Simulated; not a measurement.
# A computed series for ZnO: carrier doping

The reference is ZnO in the wurtzite structure (space group P6_3mc, No. 186; a = 3.280 Å, c = 5.294 Å).

Carriers are added at fixed cell with a uniform background; the Fermi–Dirac width is that of 300 K. All runs are without spin polarisation; at high hole densities the O 2p holes may prefer a magnetic state, which was not tried.

Levels (PAW, earlier PAW set): PBE (420 eV, without spin-orbit coupling); r2SCAN (500 eV, no SOC).

The base cell above is that of PBE; each level relaxes its own structures.

| case | shift of the gap caused by the change, PBE | shift of the gap caused by the change, r2SCAN |
|---|---|---|
| electrons 1.0×10^21 cm⁻³ | -0.03 eV | -0.02 eV |
| electrons 5.0×10^21 cm⁻³ | -0.13 eV | -0.11 eV |
| electrons 7.0×10^21 cm⁻³ | -0.18 eV | -0.15 eV |
| electrons 1.0×10^22 cm⁻³ | -0.25 eV | -0.21 eV |
| holes 1.0×10^21 cm⁻³ | +0.04 eV | +0.04 eV |
| holes 5.0×10^21 cm⁻³ | +0.21 eV | +0.20 eV |
| holes 7.0×10^21 cm⁻³ | +0.29 eV | +0.28 eV |
| holes 1.0×10^22 cm⁻³ | +0.41 eV | +0.39 eV |

The two levels differ by at most about 0.04 eV. They put the cases in the same order.

Carriers are added with a uniform compensating background; total energy and stress of such cells depend on the potential's zero and are not compared; many-body gap narrowing is missing at this level. Gaps are Kohn–Sham eigenvalue differences; semilocal functionals usually give less than the measured gap. Stability against distortions was not tested.
